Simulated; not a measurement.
Data:

End structure of a slab of composition Al8(O3F2)3 (23 atoms a cell, 8.6 Å from the lowest to the highest atom), a constructed model, named by its composition alone, at the in-plane lattice given:

```xyz
23
Lattice="4.8050 0.0000 0.0000 -2.4025 4.1613 0.0000 0.0000 0.0000 28.0000" Properties=species:S:1:pos:R:3 pbc="T T T"
Al     0.0000     2.7742     8.9288
Al     2.4025     1.3871    11.0196
Al     0.0000     2.7742    11.5476
Al     0.0000     0.0000     9.2455
Al     0.0000     0.0000    13.1966
Al     0.0000     2.7742    15.4987
Al     0.0000     0.0000    15.8154
Al     2.4025     1.3871    13.7245
F      0.9543     4.0059     8.0787
F      3.2611     2.9848     8.0787
F      0.5896     1.3318     8.0787
O      0.9327     1.3871    12.3721
O      1.4853     2.7761    10.1789
O      3.1374     0.1142    12.3721
O     -0.7443     4.0596    10.1789
O      3.1374     2.6600    12.3721
O     -0.7410     1.4869    10.1789
F     -1.4482     2.9295    16.6655
O     -0.9172     4.1594    14.5653
F      0.5896     1.4423    16.6655
O      4.0640     1.2873    14.5653
F      0.8586     3.9507    16.6655
O      1.6582     2.8759    14.5653
```

Slab: 23 atoms; k 6x6x1, smearing 0.025 eV, dipole-corrected; all atoms relaxed; held to the start's symmetry, so lower structures may exist; no spin, no spin-orbit, no U.

Question: Estimate the highest filled level below the top vacuum level that PBE run with an electronic-structure code returns for this input.

Answer: 8.90 eV

Question: What is the computed gap of the slab on its k-mesh (PBE)?

Answer: 6.28 eV
